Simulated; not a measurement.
A structure of AlN-ML on AlN-ML (facing Al atop Al, which symmetry holds and which is mostly a maximum against sliding; AlN-ML a predicted or substrate-bound sheet, here free) off equilibrium:

```xyz
4
Lattice="3.1214 0.0000 0.0000 -1.5607 2.7032 0.0000 0.0000 0.0000 21.5500" Properties=species:S:1:pos:R:3 pbc="T T T"
Al     0.0000     1.8021     9.0000
N      1.5607     0.9011     9.0000
Al     0.0000     1.8021    12.5500
N      0.0000     0.0000    12.5500
```

Calculation: PBE+D3(BJ) (plane waves to 420 eV, PAW). Scalar-relativistic, without spin–orbit coupling. Its k-point mesh 12×12×1, Fermi–Dirac width 0.01 eV. A dipole correction is on.

Problem. What forces act on the atoms (eV/Å, in the order given)?

Solution. 
| atom | Fx | Fy | Fz |
|---|---|---|---|
| Al1 | 0.000 | 0.000 | 0.047 |
| N2 | 0.000 | 0.000 | -0.061 |
| Al3 | 0.000 | 0.000 | -0.047 |
| N4 | 0.000 | 0.000 | 0.061 |
